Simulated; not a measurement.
**Hf-slab (1×1) on GaN-ML (1×1), started at parallel, shifted by (2/3,1/3) (facing atoms over hollows or bridges; GaN-ML a predicted or substrate-bound sheet, here free; layers strained to one cell); the local minimum reached from a spacing of 3.1 Å, and another start can end elsewhere**

All values below come from PBE+D3(BJ) (plane waves to 420 eV, PAW). Scalar-relativistic, without spin–orbit coupling. Its k-point mesh 15×15×1, Fermi–Dirac width 0.05 eV. A dipole correction is on.

The gap between facing atomic planes comes out as 2.48 Å, the step of the vacuum level across the stack (top less bottom) comes out as -0.26 eV and the in-plane strain of Hf-slab against the same thin slab relaxed alone comes out as +1.8 %. The interaction energy of the frozen layers comes out as -79.5 meV/Å², the interaction energy without the D3 term at this geometry is -41.4 meV/Å² and the work functions of the lower and upper faces comes out as 4.58 and 4.32 eV. The estimate of the barrier from a rigid shift of the sheet's edges is withheld, since binding this strong or this close can mix the sheet's bands with the metal's. The work function of the Hf-slab alone, frozen as in the stack, is 4.36 eV on the face that would meet the sheet. The electron barrier by the Schottky–Mott rule, from the layers frozen as in the stack comes out as 1.80 eV.

```
CELL_PARAMETERS angstrom
      3.20705     0.00000     0.00000
     -1.60352     2.77738     0.00000
      0.00000     0.00000    28.60000
ATOMIC_POSITIONS crystal
  Ga 0.33333 0.66667 0.33289
  N  0.66667 0.33333 0.32121
  Hf 0.00000 0.00000 0.41947
  Hf 0.33333 0.66667 0.50270
  Hf 0.00000 0.00000 0.59389
  Hf 0.33333 0.66667 0.67600
```
